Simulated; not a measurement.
Antifluorite K₂O, treated with r²SCAN0 (plane waves, PAW).

Numerical settings: plane-wave cutoff 520 eV, 8×8×8 k mesh, Fermi–Dirac smearing 0.01 eV, scalar-relativistic PAW data made under PBE.

The cell has the measured lattice parameters. Conventional cell: a = 6.4401 Å, b = 6.4401 Å, c = 6.4401 Å, α = 90.00°, β = 90.00°, γ = 90.00°.

```xyz
3
Lattice="0.0000 3.2201 3.2201 3.2201 0.0000 3.2201 3.2201 3.2201 0.0000" Properties=species:S:1:pos:R:3 pbc="T T T"
K      1.6100     1.6100     1.6100
K      4.8301     4.8301     4.8301
O      0.0000     0.0000     0.0000
```

**Question.** List the 11 lowest band energies at Γ above −25 eV (eV, relative to the valence band maximum), grouping those that round alike.

**Answer.** At Γ: -16.40, -14.39 (×3), -13.70 (×3), -0.46 (×3), 3.92.

Note: the run warned that its exchange threshold was loose for the stress; cell and atoms aren't relaxed at this level (pressure -1.6 GPa).
